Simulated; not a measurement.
Fermi-surface data of Ni$_{2}$Si (P6_3/mmc)

Given:

```xyz
6
Lattice="3.8687 0.0000 0.0000 -1.9344 3.3504 0.0000 0.0000 0.0000 4.9162" Properties=species:S:1:pos:R:3 pbc="T T T"
Si     1.9344     1.1168     1.2291
Si     0.0000     2.2336     3.6872
Ni     0.0000     2.2336     1.2291
Ni     1.9344     1.1168     3.6872
Ni     0.0000     0.0000     2.4581
Ni     0.0000     0.0000     0.0000
```

Method: PBEsol, rigid bands (plane waves, PAW, scalar-relativistic). Geometry: cell and atoms relaxed with PBEsol.

```json
{
  "density of states at the Fermi level": "3.62 states/(eV·cell), both spins",
  "bare Sommerfeld coefficient": "1.42 mJ/(mol of atoms·K²)",
  "drude_plasma_energy": "6.0 (x), 6.0 (y), 4.6 (z) eV",
  "root-mean-square Fermi velocity": "4.6e5 m/s",
  "resistivity times τ": "13.5 (x), 13.5 (y), 23 (z) ×10⁻²² Ω·m·s"
}
```

A metal at this level (no band gap); rigid bands, thermally averaged at 300 K, both spins. Spin-orbit coupling is left out. τ is one relaxation time for all states.

Ni2Si (P6_3/mmc) is not the form stable at room temperature and pressure; it is a metastable, high-pressure, high- or low-temperature or hypothetical form. Treated as nonmagnetic (a ferromagnetic start lost its moment, other orders weren't tried): Ni2Si (P6_3/mmc).
